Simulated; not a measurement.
Functionals compared on the (111) surface of rock-salt NbN (a high-symmetry phase, unstable at 0 K and held by its symmetry) in its 1x1 cell (cut with top plane Nb, bottom plane N), outermost plane spacing 1.28 Å in the ideal cut, in the program (plane waves, PAW). The structure was relaxed with PBE; the other rows are single points on it, each with its references at the same level. Cutoff 420 eV (500 eV for r2SCAN). The surface energy is the mean of two unlike faces.

Model: 10-atom slab, N5Nb5, 11.5 Å thick at the start, 14x14x1 mesh, Fermi-Dirac 0.1 eV, dipole correction, all atoms relaxed; symmetry of the start imposed; no spin, no spin-orbit, no U. These notes are the PBE run's.

| functional | surface energy (J/m²) | work function of the top face (eV) | rough cost of the single point |
|---|---|---|---|
| PBE | 2.17 | 4.77 | – |
| LDA | (withheld) | (withheld) | around 25 core-seconds (rough) |
| PBEsol | 2.57 | 4.85 | very roughly 30 core-seconds |
| RPBE | 1.90 | 4.63 | about 28 core-seconds (a rough figure) |
| r2SCAN | 2.28 | 4.86 | roughly 70 core-seconds |

What belongs in the gaps?


- LDA, surface energy (J/m²): 2.80
- LDA, work function of the top face (eV): 5.01

The program is a code for electronic structure.
